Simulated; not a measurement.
**A computed series for MgS: point defects**

Take a 24-atom supercell of MgS in the rock salt structure (space group Fm-3m, No. 225; a = 5.230 Å) at its relaxed geometry as the base.

One neutral defect a cell, atoms relaxed at fixed cell.

The values are results of PBE, no spin-orbit coupling, not measurements.

```tsv
variant	gap of the supercell	largest displacement of a host atom from its site in the perfect cell	total moment of the cell
perfect supercell	2.76 eV	–	–
Mg vacancy, symmetric start	zero	0.05 Å	0.0 μB
Mg interstitial (started 1.85 Å from the nearest host atom), symmetric start	zero	0.68 Å	0.3 μB
Li interstitial (started 2.26 Å from the nearest host atom)	zero	0.27 Å	0.0 μB
Si on a S site	zero	?	?
S vacancy	1.09 eV	0.06 Å	0.0 μB
```

Task: Some entries are withheld; estimate them.

Result: 
- Si on a S site, largest displacement of a host atom from its site in the perfect cell: 0.08 Å
- Si on a S site, total moment of the cell: 0.6 μB

Other magnetic orders, which the real material may have, were not ruled out. In so small a cell the defect repeats every few ångströms: this is an ordered compound, not a dilute defect. The mesh was chosen for an insulator and is coarse for the gapless case. Defects with a symmetric start kept the site's symmetry and may sit on a saddle; the others started slightly shaken. Seeded moments were not kept for Mg vacancy, Mg interstitial (started 1.85 Å from the nearest host atom), Li interstitial (started 2.26 Å from the nearest host atom) and S vacancy.
